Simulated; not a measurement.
Structures of equal composition on the (100) surface of rock-salt TaC: Mg on all Ta sites of the second plane; Mg on all Ta sites of the top plane. The slabs share one bottom face, and each structure is named by its start. These are constructed structures in small cells; real faces may alloy, dewet or reconstruct in larger ones, and not all known structures of the face are among them. Slabs of six atomic planes, the one with Mg included, Fermi-Dirac smearing of 0.1 eV. Bottom of the slabs: a bare face, its two planes held. Relaxed from the named starts with such symmetry as they have, on meshes of like density; energies extrapolated to zero smearing; no spin-orbit coupling, no U. Spin-polarised runs, if any, are marked in brackets, and their order is one that fits the cell; the others ran without spin.

Host crystal: rock-salt TaC, a metal or without a clear band gap (PBE).

Level of theory: PBE (plane waves to 420 eV, PAW).

Problem. Put the candidates in order of energy per 1x1 cell, lowest first, for PBE.

Solution. Mg on all Ta sites of the second plane (0.000 eV), Mg on all Ta sites of the top plane (0.330 eV)
